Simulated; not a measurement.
**Response to strain in Ni3Sn2S2**

The parent structure is Ni3Sn2S2 (space group R-3m, No. 166; non-magnetic).

```xyz
7
Lattice="2.7122 1.5659 4.3436 -2.7122 1.5659 4.3436 0.0000 -3.1317 4.3436" Properties=species:S:1:pos:R:3 pbc="T T T"
Ni     0.0000     1.5659     4.3436
Ni    -1.3561    -0.7829     4.3436
Ni     1.3561    -0.7829     4.3436
Sn     0.0000     0.0000     0.0000
Sn     0.0000     0.0000     6.5154
S      0.0000     0.0000     2.8516
S      0.0000     0.0000    10.1793
```

Cartesian axes are those of the cell as printed.

Strains are applied to the cell and any free atomic positions relax; under biaxial strain the out-of-plane vector relaxes too.

Computed with Kohn–Sham DFT with the PBEsol functional, run with PAW and 420 eV plane waves, no spin-orbit coupling.

Notes on the quantities. energy relative to the base: free energy F.

```csv
variant,energy relative to the base,shortest interatomic distance,space group
base,0 meV/atom,2.163 Å,R-3m (No. 166)
"biaxial strain +1.19 %, plane normal [001], relaxed out of plane",+1.9 meV/atom,2.160 Å,R-3m (No. 166)
"biaxial strain +1.53 %, plane normal [001], relaxed out of plane",+3.1 meV/atom,2.159 Å,R-3m (No. 166)
"biaxial strain +4.44 %, plane normal [001], relaxed out of plane",+24 meV/atom,2.155 Å,R-3m (No. 166)
tensor shear ε_yz = +0.33 %,+0.1 meV/atom,2.162 Å,C2/m (No. 12)
```

Without a gap, meshes like the base's 11×11×11 leave anisotropic stresses uncertain by several tenths of a GPa, and small strain energies with them. No phonon test of stability was made. Starting moments died away, wholly or in part, for the base; another magnetic solution may exist. The final runs are not spin-polarised.
